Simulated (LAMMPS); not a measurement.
An MD run on 40 independent impacts of a 100 eV C atom on a fresh (001) slab of Si (diamond structure) at 300 K, 0° from the normal (azimuth 0°), each followed for 4.8 ps in a slab 32 Å deep.

Method: classical MD, pair style tersoff/zbl, file SiC.tersoff.zbl; code LAMMPS.

| impact | depth (Å) | sputtered | vacant sites | extra atoms |
|---|---|---|---|---|
| 1 | 3.7 | 0 | 3 | 3 |
| 2 | 7.2 | 0 | 1 | 3 |
| 3 | 0.0 | 0 | 1 | 2 |
| 4 | 3.8 | 0 | 3 | 3 |
| 5 | 23.4 | 0 | 2 | 3 |
| 6 | -0.8 | 0 | 0 | 0 |
| 7 | 3.6 | 0 | 1 | 2 |
| 8 | -1.8 | 1 | 1 | 2 |
| 9 | 5.4 | 0 | 3 | 4 |
| 10 | 0.4 | 0 | 2 | 2 |
| 11 | 11.2 | 0 | 0 | 1 |
| 12 | 7.1 | 0 | 1 | 2 |
| 13 | 4.1 | 0 | 1 | 3 |
| 14 | 9.7 | 0 | 1 | 2 |
| 15 | -0.5 | 0 | 1 | 1 |
| 16 | 0.1 | 0 | 2 | 1 |
| 17 | 5.3 | 0 | 2 | 3 |
| 18 | 8.6 | 1 | 1 | 2 |
| 19 | 5.1 | 0 | 1 | 2 |
| 20 | 16.6 | 0 | 0 | 1 |
| 21 | -0.3 | 0 | 2 | 2 |
| 22 | 7.9 | 0 | 2 | 2 |
| 23 | 1.4 | 1 | 1 | 2 |
| 24 | reflected | 0 | 1 | 2 |
| 25 | 4.7 | 0 | 1 | 0 |
| 26 | reflected | 0 | 1 | 1 |
| 27 | 7.1 | 1 | 0 | 2 |
| 28 | 8.2 | 0 | 0 | 2 |
| 29 | 3.0 | 1 | 0 | 1 |
| 30 | 4.2 | 0 | 1 | 2 |
| 31 | 4.1 | 0 | 1 | 2 |
| 32 | 13.5 | 0 | 2 | 3 |
| 33 | reached the floor | 0 | 0 | 1 |
| 34 | 7.9 | 0 | 2 | 3 |
| 35 | reflected | 0 | 0 | 0 |
| 36 | 3.5 | 0 | 1 | 2 |
| 37 | 14.9 | 0 | 2 | 2 |
| 38 | 4.0 | 0 | 0 | 1 |
| 39 | 0.8 | 0 | 1 | 1 |
| 40 | 0.9 | 0 | 2 | 2 |

Q: Summarise the outcome.

A: mean depth of the ions that stopped in the slab: 5.5 ± 0.9 Å; spread of depth: 5.3 Å; share reflected: 3 of 40; share that reached the floor of the slab: 1 of 40; sputter yield: 0.12 ± 0.05 atoms/ion; vacant sites per ion below 4 Å: 1.2 ± 0.1; extra atoms per ion below 4 Å: 1.9 ± 0.1.

Caution: no electronic stopping, which lengthens ranges. Caution: some ions came near the held bottom, so the tail is cut. Caution: depths under zero lie above the old surface, the extra atoms can include the ion, and sites are counted after a short relaxation. Caution: the (001) face starts bulk-cut, without dimer rows.
